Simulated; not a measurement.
How far PBE and r2SCAN part for TiSi2, Ti interstitial (started about 1.7 Å from the nearest host atom)

The parent structure is a 12-atom supercell of TiSi2 in the C49 structure (space group Cmcm, No. 63; conventional cell a = 3.546 Å, b = 13.565 Å, c = 3.580 Å) at its relaxed geometry. The supercell is not this conventional cell: its own edges are 7.01, 5.04 and 5.04 Å.

(Cell as relaxed with PBE.)

Levels (PAW, earlier PAW set): PBE (420 eV, scalar-relativistic without spin-orbit coupling); r2SCAN (500 eV, no spin-orbit coupling).

Each level relaxes its own structure.

It is then changed as follows: a neutral Ti interstitial (started 1.72 Å from the nearest host atom with PBE, 1.71 Å with r2SCAN), atoms relaxed at fixed cell, starting from a slightly rattled geometry.

| quantity | PBE | r2SCAN |
|---|---|---|
| pressure | 25.7 GPa | 27.1 GPa |
| final site of the added atom | 5 Si at 2.20–2.23 Å and 5 Ti at 2.74–2.80 Å | 5 Si at 2.19–2.22 Å and 5 Ti at 2.73–2.79 Å |
| largest displacement of a host atom from its site in the perfect cell | 0.52 Å | 0.50 Å |

PBE's pressure lies 1.4 GPa below r2SCAN's; they agree on the final site of the added atom, with the same neighbours at distances within about 0.01 Å. Neither level is exact; r2SCAN is the comparison here, not a measurement.

The cell is small, so the values are those of an ordered compound at a high defect concentration; dilute-limit values will differ. The final runs are not spin-polarised.
